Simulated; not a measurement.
# A computed series for TiAl: response to strain

Take TiAl (space group P4/mmm, No. 123; a = 2.813 Å, c = 4.062 Å; relaxed with 0.1 eV smearing) as the base. Axes: x, y, z lie along a, b, c of the conventional cell.

Strains are applied to the cell and any free atomic positions relax.

All numbers come from plane-wave PAW DFT at the r2SCAN level (unnamed code 500 eV), scalar-relativistic without spin-orbit coupling.

Candidates:
(a) uniaxial strain ε_xx = +3.00 %
(b) uniaxial strain ε_xx = +0.50 %
(c) uniaxial strain ε_xx = +1.50 %
(d) uniaxial strain ε_xx = +1.00 %
(e) uniaxial strain ε_xx = +2.00 %

Notes on the quantities. energy relative to the base: free energy F.

Question: Order them by energy relative to the base, highest first.

Answer: (a) uniaxial strain ε_xx = +3.00 % (+9.0 meV/atom), (e) uniaxial strain ε_xx = +2.00 % (+4.1 meV/atom), (c) uniaxial strain ε_xx = +1.50 % (+2.3 meV/atom), (d) uniaxial strain ε_xx = +1.00 % (+1.0 meV/atom), (b) uniaxial strain ε_xx = +0.50 % (+0.3 meV/atom)

No phonon test of stability was made. The final runs are not spin-polarised.
